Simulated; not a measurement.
Given:

End structure of NH2 on the 1x1 (110) surface of zinc-blende InP (cut with top plane In + P), one in a 2x1 cell, started at the site 'top P':

```xyz
23
Lattice="8.4287 0.0000 0.0000 0.0000 5.9600 0.0000 0.0000 0.0000 27.5000" Properties=species:S:1:pos:R:3 pbc="T T T"
In     2.1072     3.2797     9.9715
In     6.3215     3.2797     9.9715
P      0.0000     4.5328     9.3145
P      4.2144     4.5328     9.3145
In     0.0000    -0.1360    11.5677
In     4.2144    -0.1360    11.5677
P      2.1072     1.3599    11.6470
P      6.3215     1.3599    11.6470
In     2.1166     2.8588    13.7636
In     6.3121     2.8588    13.7636
P      0.0000     4.3592    13.7400
P      4.2144     4.3718    13.7550
In     0.0000    -0.1292    15.8601
In     4.2144    -0.2117    15.9472
P      2.1323     1.3324    15.8676
P      6.2964     1.3324    15.8676
In     2.3070     2.9960    17.7916
In     6.1217     2.9960    17.7916
P      0.0000     4.2101    17.9360
P      4.2144     4.5916    18.2956
N      0.0000     5.0830    19.4367
H      0.8331     5.6579    19.5730
H     -0.8331     5.6579    19.5730
```

Model: 23-atom slab, 8.9 Å thick at the start under the adsorbate (thin: gaps and levels are the slab's own), 3x4x1 mesh, Fermi-Dirac 0.01 eV, dipole correction, single point; on the structure that PBE left under its start's symmetry; spin-polarised, ending with about 0.8 μB a cell, a value that depends on the mesh; orders that need a larger cell were not tried, no spin-orbit, no U, no dispersion correction. The slab shows no gap on its mesh. The program's check for a lower electronic state was not made.

A negative adsorption energy means that the adsorbate is more stable on the surface than in its reference.

**Question.** What change of the step from the bottom to the top vacuum level, against the clean slab does r2SCAN, at the PBE geometry and the start's symmetry give?

**Answer.** -0.51 eV

**Question.** Give the adsorption energy against NH3(g) − ½ H2(g) at the same level at the level r2SCAN, at the PBE geometry and the start's symmetry.

**Answer.** 25.3 kcal/mol
